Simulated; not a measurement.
A zone-centre phonon calculation of TlGeCl3 (Cm, 5 atoms in the cell) with the program.

Level of theory: LDA (PW92), default PAW files made with PBE (plane waves).

```yaml
crystal:
  lattice:
    - [3.77602, -3.72119, 0.00000]
    - [3.77602, 3.72119, 0.00000]
    - [-0.10040, 0.00000, 5.29437]
  atoms:
    - { symbol: Tl, position: [0.98909, 0.98909, 0.99098] }
    - { symbol: Ge, position: [0.48050, 0.48050, 0.53254] }
    - { symbol: Cl, position: [0.02002, 0.49696, 0.52311] }
    - { symbol: Cl, position: [0.49696, 0.02002, 0.52311] }
    - { symbol: Cl, position: [0.50313, 0.50313, 0.99439] }
```

Reference input (self-consistent single point, DFT, LDA (PW92), plane waves, default PAW files made with PBE): basis.ecutwfc = 420 eV; kpoints.mp_grid.grid = 5 5 5; hamiltonian.xc = lda; hamiltonian.pseudopotentials = {kind: paw} (the program's default PAW files); scf.occupations.method = fixed. This run's input differs from it in these lines:

Input:
```diff
@@ -13,3 +13,3 @@
 basis:
-  ecutwfc: 420.0
+  ecutwfc: 250.0
 kpoints:
@@ -21,6 +21,6 @@
   occupations: { method: fixed }
-output:
-  forces: true
-  eigenvalues: true
-  stress: true
+phonons:
+  method: dfpt
+  dielectric: true
+  rigid_motions: translations
```

Output (repeated stretches shortened):

```
SCF iter   1: F=—  HF=-18496.418984 eV  |F-HF|=—  |Δ(HF+E_count)|=         —  Δρ=1.09e-2  dr2=1.27e-1  ethr=1.77e-3  ⟨swp⟩=4.1  Hψ=5991  notcnv=0  defer=82
all-band conjugate gradients solve this SCF's bands
preconditioner: auto → Resta (q_TF=auto, 2.259 Å⁻¹)
SCF iter   2: F=—  HF=-18496.231962 eV  |F-HF|=—  |Δ(HF+E_count)|=   1.87e-1  Δρ=5.20e-3  dr2=2.76e-2  ethr=2.65e-4  ⟨swp⟩=2.0  Hψ=3970  notcnv=0  defer=188
   [... lines left out ...]
SCF iter   7: F=—  HF=-18496.221552 eV  |F-HF|=—  |Δ(HF+E_count)|=   1.21e-6  Δρ=4.62e-6  dr2=7.24e-8  ethr=2.59e-9  ⟨swp⟩=2.0  Hψ=2360  notcnv=0  defer=66
SCF iter   8: F=—  HF=-18496.221552 eV  |F-HF|=—  |Δ(HF+E_count)|=   7.10e-9  Δρ=1.03e-6  dr2=1.99e-9  ethr=1.51e-10  ⟨swp⟩=3.0  Hψ=3281  notcnv=0  defer=66
SCF iter   9: F=—  HF=-18496.221552 eV  |F-HF|=—  |Δ(HF+E_count)|=  2.18e-10  Δρ=2.63e-7  dr2=1.49e-10  ethr=4.15e-12  ⟨swp⟩=2.0  Hψ=2688  notcnv=0  defer=66
SCF iter  10: F=-18496.221552 eV  HF=-18496.221552 eV  |F-HF|=1.09e-11  |Δ(HF+E_count)|=  1.82e-11  Δρ=1.02e-7  dr2=2.05e-11  ethr=1.00e-12  ⟨swp⟩=11.2  Hψ=9860  notcnv=0
SCF 1 converged in 10 iterations: F = -18496.221552 eV  dr2 = 2.05e-11
DFPT response loops at Γ: preconditioner auto → Resta (q_TF=auto, 2.259 Å⁻¹)  ε∞=5.2 (no band partly filled) …
── the response to a field inside a basis, on 10×10×10 k-points: an SCF that follows is theirs, and a resumed run solves both again ──
Crystal: 5 atoms, lattice volume = 148.785 Å³
Bands: 25, of which v1, the nominal top of the filled ones, is band 24 counted from 1 (23 counted from 0)
k-points: 275
Initial density: handed on by an earlier stage of this run
Initial wavefunctions: pseudopotential atomic-orbital guess (no wavefunctions were taken with the density)
Eigensolver: Dense (275 Hₖ)
   [... lines left out ...]
WARN: field response: ε∞ stands inside a basis, on 10×10×10 points …
Free energy (F): -18496.221552 eV
Fermi energy:    3.586651 eV
   [... lines left out ...]
  optical modes at Γ + LO–TO along q̂ = [0.0000, 1.0000, 0.0000]:
      ω (cm⁻¹)  modes    IR ((D/Å)²/amu)
        -46.22      1             0.7470
        -43.97      1             0.8669
        -39.00      1             0.0700
   [... 9 lines left out ...]
  optical modes at Γ + LO–TO along q̂ = [0.0000, 0.0000, 1.0000]:
      ω (cm⁻¹)  modes    IR ((D/Å)²/amu)
        -47.33      1             1.0493
        -45.25      1             0.8804
        -39.39      1             0.1911
   [... 9 lines left out ...]
```

The run solved two SCFs, which took 17 iterations in all (10 in the first). 

Summary of the result:
Free energy E − TS (on the zero of these files): -18496.2216 eV
Top of the valence band (on the code's own zero): 3.59 eV
Gap on the k-point mesh: 2.21 eV
Zone-centre frequencies (cm⁻¹; negative means imaginary): -47, -46, -44, 0, 0, 0, 33, 53, 56, 93, 96, 110, 112, 113, 149
ε∞ at this k-point mesh, which may be far from converged in small-gap cells (xx, yy, zz): 5.44, 5.51, 5.46
Born charges at this mesh (mean of the diagonal, e): Tl 1.75, Ge 3.81, Cl -1.86, Cl -1.86, Cl -1.85

The starting cell comes from a database of computed structures (which also holds hypothetical and non-ambient phases and stackings), without a prior relaxation at this level. Its lattice was rescaled by up to half a per cent. Spin-orbit coupling is off. The cutoff lies below the one recommended for these files. The frequencies listed for the zone centre hold no LO-TO term.

Cost on one core of a shared machine: roughly 10 min.
